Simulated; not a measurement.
The starting structures come from a database of crystals and need not be the phases stable at ambient conditions.

## Evanescent states of Li$_{2}$TiGeO$_{5}$ (P4/nmm, not sure to be the ambient phase, 18 atoms a cell, 11.2 Å³ an atom, -6 GPa at this level) along the normal of (001)

These are r2SCAN (plane waves, PAW) values and carry that method's errors.

The gap is the functional's own, uncorrected, and κ follows it; spin-orbit coupling is left out.

Energies count from the valence-band top; κ is the least over a 6×6 mesh across the current.

| E (eV) | κ (1/Å) | where |
|---|---|---|
| 0.10 | 0.274 | Γ |
| 0.28 | 0.380 | Γ |
| 0.47 | 0.388 | Γ |
| 0.67 | 0.395 | Γ |
| 0.85 | 0.400 | Γ |
| 1.04 | ___ | Γ |
| 1.24 | ___ | Γ |
| 1.43 | ___ | Γ |
| 1.61 | ___ | Γ |
| 1.80 | ___ | Γ |
| 2.00 | ___ | Γ |
| 2.19 | 0.400 | Γ |
| 2.38 | ___ | Γ |
| 2.56 | ___ | Γ |
| 2.75 | ___ | Γ |
| 2.94 | ___ | Γ |
| 3.13 | 0.368 | Γ |
| 3.33 | 0.357 | Γ |
| 3.52 | 0.345 | Γ |
| 3.71 | 0.332 | Γ |
| 3.90 | 0.316 | Γ |

Task: Complete the blanks.

Result: 
- 1.04, κ (1/Å): 0.403
- 1.24, κ (1/Å): 0.406
- 1.43, κ (1/Å): 0.407
- 1.61, κ (1/Å): 0.407
- 1.80, κ (1/Å): 0.406
- 2.00, κ (1/Å): 0.403
- 2.38, κ (1/Å): 0.396
- 2.56, κ (1/Å): 0.391
- 2.75, κ (1/Å): 0.384
- 2.94, κ (1/Å): 0.377
